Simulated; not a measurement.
Abridged output:

```
Relaxation: its limit of steps is 50 (relax.max_steps)
Pseudopotential: Zn, paw, valence charge 12
Pseudopotential: S, paw, valence charge 6
Crystal: 4 atoms, lattice volume = 81.868 Å³
Basis set: ecut = 420 eV, 1625 PW (Γ), exchange–correlation on 54×54×90 points (8 copies of the dense FFT grid, shifted against one another)
Bands: 22, of which v1, the nominal top of the filled ones, is band 18 counted from 1 (17 counted from 0)
Symmetry: 4 space group operations
k-points: 93 of 500 (time reversal used)
Functional: x = pbe(κ = 0.804, μ = 0.2195149727645171), c = pbe(β = 0.06672455060314922)
SCF iter   1: F=—  HF=-8445.450222 eV  |F-HF|=—  |Δ(HF+E_count)|=         —  Δρ=5.17e-4  dr2=2.59e-4  ethr=1.77e-3  ⟨swp⟩=5.6  Hψ=9472  notcnv=0
SCF iter   2: F=—  HF=-8445.450729 eV  |F-HF|=—  |Δ(HF+E_count)|=   5.08e-4  Δρ=4.15e-4  dr2=1.27e-4  ethr=7.19e-7  ⟨swp⟩=2.8  Hψ=4925  notcnv=0
SCF 1 converged in 8 iterations: F = -8445.450747 eV  dr2 = 3.75e-10
relax step   1: F+E_penalty+E_count = -8445.45074673 eV  Δ(F+E_penalty+E_count) = +0.000e0 eV  max|allowed force component| = 7.187e-2 eV/Å  Δτ_max = 0.0000 Å  (8 SCF iters, accepted)
Crystal: 4 atoms, lattice volume = 81.868 Å³
SCF iter   1: F=—  HF=-8445.451518 eV  |F-HF|=—  |Δ(HF+E_count)|=         —  Δρ=4.75e-4  dr2=8.43e-5  ethr=2.23e-7  ⟨swp⟩=2.8  Hψ=8128  notcnv=0
SCF iter   2: F=—  HF=-8445.451451 eV  |F-HF|=—  |Δ(HF+E_count)|=   6.72e-5  Δρ=2.65e-4  dr2=2.91e-5  ethr=2.23e-7  ⟨swp⟩=1.0  Hψ=2046  notcnv=0
SCF 2 converged in 7 iterations: F = -8445.451449 eV  dr2 = 5.31e-11
relax step   2: F+E_penalty+E_count = -8445.45144880 eV  Δ(F+E_penalty+E_count) = -7.021e-4 eV  max|allowed force component| = 4.114e-2 eV/Å  Δτ_max = 0.0074 Å  (7 SCF iters, accepted)
Crystal: 4 atoms, lattice volume = 81.868 Å³
SCF iter   1: F=—  HF=-8445.451930 eV  |F-HF|=—  |Δ(HF+E_count)|=         —  Δρ=4.24e-4  dr2=9.19e-5  ethr=1.86e-6  ⟨swp⟩=2.3  Hψ=5618  notcnv=0
SCF iter   2: F=—  HF=-8445.451860 eV  |F-HF|=—  |Δ(HF+E_count)|=   6.94e-5  Δρ=2.37e-4  dr2=3.01e-5  ethr=2.55e-7  ⟨swp⟩=1.0  Hψ=2790  notcnv=0
SCF 3 converged in 7 iterations: F = -8445.451857 eV  dr2 = 4.64e-11
relax step   3: F+E_penalty+E_count = -8445.45185685 eV  Δ(F+E_penalty+E_count) = -4.080e-4 eV  max|allowed force component| = 4.571e-3 eV/Å  Δτ_max = 0.0069 Å  (7 SCF iters, accepted)
SCF converged after 7 iterations
Free energy (F): -8445.451857 eV
Internal energy: -8445.451857 eV  (E = F + TS)
E sigma→0 (E₀):  -8445.451857 eV
Fermi energy:    6.385217 eV
--- Forces (eV/Å), atoms counted from 1 ---
  atom   1  Zn     0.00000000     0.00457055     0.00208894
  atom   2  Zn    -0.00000000    -0.00457055     0.00208894
  atom   3  S      0.00000000     0.00152403    -0.00208966
  atom   4  S     -0.00000000    -0.00152403    -0.00208966
--- Stress (GPa, compression-positive) ---
       -1.573431       0.000000       0.000000
        0.000000      -0.690256      -0.000000
        0.000000      -0.000000      -0.512264
  P = ⅓ Tr σ = -0.9253 GPa (-9.253 kbar)
--- Relaxed structure (3 steps of the walk, 3 accepted, 0 SCFs on fresh bases) ---
  atoms:
    - { symbol: Zn, position: [0.6661543464523395, 0.3323086929046792, 1.0004277574519274] }
    - { symbol: Zn, position: [0.3338456535476603, 0.6676913070953208, 0.5004277574519274] }
    - { symbol: S, position: [0.6687269705460973, 0.33745394109219473, 0.6247722425480726] }
    - { symbol: S, position: [0.3312730294539027, 0.6625460589078054, 0.12477224254807269] }
```

Question: What was computed, and what are the main results?

Answer: ZnS, 4 atoms in the cell, with DFT with PBE, PAW potentials and a 420 eV plane-wave cutoff, without spin-orbit coupling. The last SCF converged to F = -8445.451857 eV, or -2111.3630 eV per atom, at a pressure of -0.93 GPa. The total energy compares only with runs of the same code, potentials and settings.

The cells carry an imposed strain or load. No phonon test of stability was made. The cell was made from ZnS in the wurtzite structure (space group P6_3mc, No. 186) by this change: uniaxial strain ε_xx = +1.40 %.

Keys are those of the program.
